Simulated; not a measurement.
Take PtS2 in the CdI2 type structure (space group P-3m1, No. 164; a = 3.560 Å, c = 4.382 Å; layered; relaxed with 0.1 eV smearing) as the base. Axes: x lies along a and z along c of the hexagonal cell.

Structures relaxed with PBEsol-D3(BJ) (PAW; 420 eV plane waves; no spin-orbit coupling).

Base:

Simulated powder pattern, Cu Kα1, λ = 1.54056 Å (kinematic, ideal powder, no thermal factors, no anomalous dispersion; the 8 strongest lines at most, above 2 %, up to 2θ = 90°):

```csv
2θ (°),I/Imax (%),hkl
20.25,53,(001)
28.94,51,(100)
35.58,100,(101)
51.10,43,(012)
51.29,27,(110)
55.70,23,(111)
63.98,18,(021)
86.33,17,(211)
```

Perturbation: uniaxial strain ε_zz = +4.35 %, all other strain components held at zero; the atoms relax in the strained cell.

After the change:

Simulated powder pattern, Cu Kα1, λ = 1.54056 Å (kinematic, ideal powder, no thermal factors, no anomalous dispersion; the 8 strongest lines at most, above 2 %, up to 2θ = 90°):

```json
[
 {"2θ (°)": "19.39", "I/Imax (%)": "60", "hkl": "(001)"},
 {"2θ (°)": "28.94", "I/Imax (%)": "50", "hkl": "(100)"},
 {"2θ (°)": "35.08", "I/Imax (%)": "100", "hkl": "(101)"},
 {"2θ (°)": "49.60", "I/Imax (%)": "46", "hkl": "(012)"},
 {"2θ (°)": "51.29", "I/Imax (%)": "27", "hkl": "(110)"},
 {"2θ (°)": "55.35", "I/Imax (%)": "24", "hkl": "(111)"},
 {"2θ (°)": "63.66", "I/Imax (%)": "18", "hkl": "(021)"},
 {"2θ (°)": "86.04", "I/Imax (%)": "17", "hkl": "(211)"}
]
```

The indices refer to the base's conventional cell; one index is shown for lines that coincide.

Stability against distortions was not tested. The final runs are not spin-polarised.
